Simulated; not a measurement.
Cu3SbSe4: response to strain

The reference is Cu3SbSe4 (space group I-42m, No. 121; a = 5.627 Å, c = 11.184 Å).

Strains are applied to the cell and any free atomic positions relax.

The values are results of PBEsol, scalar-relativistic without spin-orbit coupling, not measurements.

Notes on the quantities. pressure: mean of the normal stresses, compression positive.

```json
[
 {"isotropic strain (%)": "0", "pressure (GPa)": "0.0"},
 {"isotropic strain (%)": "0.75", "pressure (GPa)": "-1.5"},
 {"isotropic strain (%)": "1.5", "pressure (GPa)": "?"},
 {"isotropic strain (%)": "2.25", "pressure (GPa)": "-3.9"},
 {"isotropic strain (%)": "3", "pressure (GPa)": "-5.0"}
]
```

Task: Fit P = P₀ − Bδ + Cδ² with δ = (1 + ε)³ − 1 to the rows shown and predict the withheld row.

Result: Least squares on the printed values gives P₀ = 0.0 GPa, B = 66.5 GPa (at held cell shape), C = 140 GPa (largest residual 0.0 GPa); this predicts -2.8 GPa, and the run gives -2.8 GPa, in agreement.

No phonon test of stability was made. All final runs are without spin polarisation.
